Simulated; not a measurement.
GaCo in the CsCl type structure (space group Pm-3m, No. 221; non-magnetic)

```
GaCo
1.0
    2.83997     0.00000     0.00000
    0.00000     2.83997     0.00000
    0.00000     0.00000     2.83997
Ga Co
1 1
Direct
  0.50000   0.50000   0.50000
  0.00000   0.00000   0.00000
```

Level of theory: PBEsol, no SOC. Γ-centred 16×16×16 mesh, Fermi–Dirac width 0.05 eV.

```yaml
volume_per_atom: 11.45 Å³
density: 9.33 g/cm³
band_gap: zero
total_energy: -4418.429 eV/atom (σ→0; compares only within this code and set-up)
```

Whether these cells are dynamically stable was not tested. Starting moments died away, wholly or in part, for the base; another magnetic solution may exist. The final runs are not spin-polarised.
